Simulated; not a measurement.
The reference is AlAs in the zinc blende structure (space group F-43m, No. 216; a = 5.678 Å).

Level of theory: r2SCAN (plane waves to 500 eV, PAW, scalar-relativistic without spin-orbit coupling).

For the base:

| Property | Result |
|---|---|
| Valley order | X along ⟨100⟩ 1.82 eV; L along ⟨111⟩ 2.62 eV; Γ 2.63 eV |

One thing is altered: hole doping at 7.0×10^20 cm⁻³ (0.0320 per cell), with a uniform compensating background at fixed cell and a 300 K Fermi–Dirac width.

### Question
How does this affect the valley order?

### Answer
The valley order (the lowest conduction-band minima on the path, energy above the VBM, named in the base's zone) becomes X along ⟨100⟩ 1.84 eV; L along ⟨111⟩ 2.64 eV; Γ 2.64 eV (base: X along ⟨100⟩ 1.82 eV; L along ⟨111⟩ 2.62 eV; Γ 2.63 eV).

Charged cell with a jellium background: band edges are those of the host's band count, energies are not comparable with the neutral cell, and many-body gap narrowing is missing. The levels and masses belong to the bands next to the band gap. No phonon test of stability was made.

The program is a first-principles code.
